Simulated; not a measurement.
A self-consistent single point of VO2 (P4_2/mnm, 6 atoms in the cell) with the unnamed code.

Method: PBE+U, PAW files (plane waves; the unnamed code).

```
CELL_PARAMETERS angstrom
      4.56039     0.00000     0.00000
      0.00000     4.56039     0.00000
      0.00000     0.00000     3.08038
ATOMIC_POSITIONS crystal
  V  0.00000 0.00000 0.00000
  V  0.50000 0.50000 0.50000
  O  0.29964 0.29964 0.00000
  O  0.70036 0.70036 0.00000
  O  0.20036 0.79964 0.50000
  O  0.79964 0.20036 0.50000
```
Moments meant for the start (each program seeds them in its own way; μB, in the order of the atoms V V O O O O): 2.0 2.0 0.0 0.0 0.0 0.0.

Reference input (self-consistent single point, DFT, PBE+U, plane waves, PAW files): basis.ecutwfc = 420 eV; kpoints.mp_grid.grid = 6 6 9; hamiltonian.xc = pbe; hamiltonian.pseudopotentials = {kind: paw} (the program's default PAW files); hamiltonian.hubbard.sites = [{species: V, l: d, u_eff: 3.25}] eV; hamiltonian.hubbard.projectors = ortho-atomic; magnetization.spin_polarized = true; scf.occupations.method = fermi_dirac; scf.occupations.width = 0.1 eV. This run's input differs from it in these lines:

Unnamed-code input:
```diff
@@ -13,3 +13,3 @@
 basis:
-  ecutwfc: 420.0
+  ecutwfc: 250.0
 kpoints:
```

The program printed (abridged):

```
SCF iter   1: F=—  HF=-8084.211739 eV  |F-HF|=—  |Δ(HF+E_count)|=         —  Δρ=5.49e-2 (↑5.47e-2 ↓5.49e-2)  dr2=1.29e0  dr2_m=1.11e0  M=2.002 μB ∫|m|=3.926 μB  β_m=0.30  ethr=2.56e-3  ⟨swp⟩=1.0  Hψ=14568  notcnv=0
all-band conjugate gradients solve this SCF's bands
preconditioner: auto → Kerker (q_TF=auto, 2.618 Å⁻¹)
spin=Collinear: Kerker preconditioning applied to the charge; magnetization (m = ρ↑ − ρ↓) channel mixes plain (no charge-response kernel on spin).
   [... lines left out ...]
SCF iter  18: F=—  HF=-8085.566075 eV  |F-HF|=—  |Δ(HF+E_count)|=   2.36e-6  Δρ=1.47e-5 (↑1.47e-5 ↓8.52e-6)  dr2=2.79e-7  dr2_m=1.67e-8  M=2.000 μB ∫|m|=2.616 μB  β_m=0.97  ethr=2.63e-9  ⟨swp⟩=2.0  Hψ=5576  notcnv=0  defer=80
SCF iter  19: F=-8085.566075 eV  HF=-8085.566075 eV  |F-HF|=1.38e-8  |Δ(HF+E_count)|=   1.69e-7  Δρ=3.36e-6 (↑3.36e-6 ↓2.76e-6)  dr2=3.33e-8  dr2_m=1.11e-9  M=2.000 μB ∫|m|=2.617 μB  ethr=2.00e-10  ⟨swp⟩=4.0  Hψ=11843  notcnv=0
SCF 1 converged in 19 iterations: F = -8085.566075 eV  dr2 = 3.33e-8
Crystal: 6 atoms, lattice volume = 64.063 Å³
Symmetry: 4 space group operations
k-points: 112 of 324
Initial density: read from a saved state, or passed on in memory by an earlier SCF of this step, an earlier step, the calling program or the single point that …
Starting moments: Σ|m| = 4 μB on 2 of 6 sites; this step starts from the density that it was given
Initial wavefunctions: those read from a saved state, or passed on in memory by an earlier step or the calling program
iter 1 solved again at ethr=6.66e-11 eV; its pass at ethr=2.00e-6 eV (dr2=3.33e-8 eV) is discarded
   [... lines left out ...]
preconditioner: auto → Resta (q_TF=auto, 2.618 Å⁻¹)
spin=Collinear: Resta preconditioning applied to the charge; magnetization (m = ρ↑ − ρ↓) channel mixes plain (no charge-response kernel on spin).
Crystal: 6 atoms, lattice volume = 64.063 Å³
preconditioner: auto → Kerker (q_TF=auto, 2.618 Å⁻¹)
spin=Collinear: Kerker preconditioning applied to the charge; magnetization (m = ρ↑ − ρ↓) channel mixes plain (no charge-response kernel on spin).
Absolute magnetization: 2.6164 μB (∫|ρ↑−ρ↓|, with the PAW one-centre terms)
Free energy (F): -8085.566075 eV
Fermi energy:    9.080457 eV
   [... lines left out ...]
--- Stress (GPa, compression-positive) ---
      -16.901560       0.000000       0.000000
        0.000000     -16.901560       0.000000
        0.000000       0.000000     -21.380366
  P = ⅓ Tr σ = -18.3945 GPa (-183.945 kbar)
  The stress holds the Pulay correction. Without it, at fixed plane waves, as pw.x and ABINIT print it: P = -106.3053 GPa
Occupation matrices written to occupation_matrices
```

The run converged, with 45 iterations in all over 2 SCF loops. 

The starting cell comes from a database of computed structures (which also holds hypothetical and non-ambient phases and stackings), without a prior relaxation at this level. Its lattice was rescaled by a random factor within 2.5 % of one. The magnetic order is the one reached from the typed start; others were not searched systematically. With U or open f shells several self-consistent states can exist. The unnamed code's pressure includes its estimate of the finite-basis (Pulay) stress. Without the estimate this run gives -106.31 GPa. The cutoff lies below the one recommended for these files, and the pressure isn't converged even with the estimate: the reference input at 420 eV gives -11.23 GPa, against -18.39 GPa here.

These are the values that this program gave, and no reference: magnets with a U can end in a higher state.

Cost on one core of a shared machine: roughly 90 s.
